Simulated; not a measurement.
Starting structure for the (100) surface of bcc Mo in its 1x1 cell (the real clean face reconstructs), outermost plane spacing 1.58 Å in the ideal cut.

```
CELL_PARAMETERS angstrom
      3.16082     0.00000     0.00000
      0.00000     3.16082     0.00000
      0.00000     0.00000    27.50000
ATOMIC_POSITIONS crystal
  Mo 0.50000 0.50000 0.29886
  Mo 0.00000 0.00000 0.35633
  Mo 0.50000 0.50000 0.41380
  Mo 0.00000 0.00000 0.47127
  Mo 0.50000 0.50000 0.52873
  Mo 0.00000 0.00000 0.58620
  Mo 0.50000 0.50000 0.64367
  Mo 0.00000 0.00000 0.70114
```

All values below come from PBE (plane waves to 420 eV, PAW).

Model: 8-atom slab, 11.1 Å thick at the start, 12x12x1 mesh, Fermi-Dirac 0.1 eV, dipole correction, all atoms relaxed; held to the start's symmetry, so lower structures may exist; no spin, no spin-orbit, no U.

### Question
Which atoms move most when this structure relaxes, how far, and what energy is gained?

### Answer
the energy falls by 0.35 eV. Moves over a fifth of the largest (Å, atoms counted from 1):

```json
[
 {"atom": "Mo1", "Δx": "0.00", "Δy": "0.00", "Δz": "0.16"},
 {"atom": "Mo8", "Δx": "0.00", "Δy": "0.00", "Δz": "-0.16"},
 {"atom": "Mo2", "Δx": "0.00", "Δy": "0.00", "Δz": "-0.04"},
 {"atom": "Mo7", "Δx": "0.00", "Δy": "0.00", "Δz": "0.04"},
 {"atom": "Mo3", "Δx": "0.00", "Δy": "0.00", "Δz": "0.03"},
 {"atom": "Mo6", "Δx": "0.00", "Δy": "0.00", "Δz": "-0.03"}
]
```

Path of the relaxation:

```json
[
 {"step": "1", "E − E_final (eV)": "0.349", "largest force component (eV/Å)": "1.510"},
 {"step": "2", "E − E_final (eV)": "0.157", "largest force component (eV/Å)": "1.140"},
 {"step": "3", "E − E_final (eV)": "0.028", "largest force component (eV/Å)": "0.322"},
 {"step": "4", "E − E_final (eV)": "0.000", "largest force component (eV/Å)": "0.029"},
 {"step": "5", "E − E_final (eV)": "0.000", "largest force component (eV/Å)": "0.001"}
]
```
